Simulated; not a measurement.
Response to strain in TiC

Take TiC in the rock salt structure (space group Fm-3m, No. 225; a = 4.333 Å; relaxed with 0.1 eV smearing) as the base. Axes: x, y, z lie along the cube axes.

Strains are applied to the cell and any free atomic positions relax; under biaxial strain the out-of-plane vector relaxes too.

Computed with PBE, no spin-orbit coupling.

Notes on the quantities. pressure: mean of the normal stresses, compression positive; energy relative to the base: free energy F.

| variant | space group | pressure | energy relative to the base | volume per atom |
|---|---|---|---|---|
| base | Fm-3m (No. 225) | 0.0 GPa | 0 meV/atom | 10.17 Å³ |
| biaxial strain +0.21 %, plane normal [001] | I4/mmm (No. 139) | -0.8 GPa | +0.2 meV/atom | 10.20 Å³ |
| biaxial strain −2.80 %, plane normal [110] | Immm (No. 71) | 11.4 GPa | +29 meV/atom | 9.76 Å³ |
| biaxial strain −1.78 %, plane normal [111] | R-3m (No. 166) | 6.8 GPa | +11 meV/atom | 9.91 Å³ |
| isotropic strain −1.24 % | Fm-3m (No. 225) | 10.1 GPa | +11 meV/atom | 9.80 Å³ |
| isotropic strain +5.04 % | Fm-3m (No. 225) | -27.4 GPa | +156 meV/atom | 11.79 Å³ |
| uniaxial strain ε_xx = −0.92 % | I4/mmm (No. 139) | 2.4 GPa | +1.4 meV/atom | 10.08 Å³ |
| uniaxial strain ε_xx = −0.83 % | I4/mmm (No. 139) | 2.2 GPa | +1.2 meV/atom | 10.08 Å³ |
| uniaxial strain ε_zz = −1.73 % | I4/mmm (No. 139) | 4.7 GPa | +5.2 meV/atom | 9.99 Å³ |
| uniaxial strain ε_zz = −0.92 % | I4/mmm (No. 139) | 2.4 GPa | +1.4 meV/atom | 10.08 Å³ |

No phonon test of stability was made. All final runs are without spin polarisation.
